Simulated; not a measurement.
# A computed series for GaSb: alloy series

Take GaSb in the zinc blende structure (space group F-43m, No. 216) as the base.

```
GaSb
1.0
    0.00000     3.10675     3.10675
    3.10675     0.00000     3.10675
    3.10675     3.10675     0.00000
Sb Ga
1 1
Direct
  0.75000   0.75000   0.75000
  0.00000   0.00000   0.00000
```

The other end (x = 1) is GaP in the zinc blende structure (space group F-43m, No. 216): 20.87 Å³/atom, gap 1.58 eV.

P replaces a fraction x of Sb; each row is one arrangement (x, atoms in the cell, starting space group or random), fully relaxed.

Method: PBE/PAW, spin-orbit coupling left out.

```
variant                         density  shortest interatomic distance
---------------------------  ----------  -----------------------------
base                         5.30 g/cm³                     5.084 bohr
x(P) = 0.25, 8 atoms, Amm2   5.08 g/cm³                     4.635 bohr
x(P) = 0.333, 6 atoms, P3m1  4.98 g/cm³                     (withheld)
x(P) = 0.5, 8 atoms, P-4m2   4.82 g/cm³                     4.626 bohr
x(P) = 0.5, 4 atoms, R3m     4.80 g/cm³                     4.499 bohr
```

Q: Fill in the withheld entries from the trend.

A: 
- x(P) = 0.333, 6 atoms, P3m1, shortest interatomic distance: 4.508 bohr

These are small ordered cells, not random alloys; other orderings at the same x differ. With Sb present, leaving out spin-orbit coupling can change the band edges. Whether these cells are dynamically stable was not tested. The real GaP has an indirect gap at ambient pressure; PBE orders its close-lying valleys differently. The final runs are not spin-polarised.
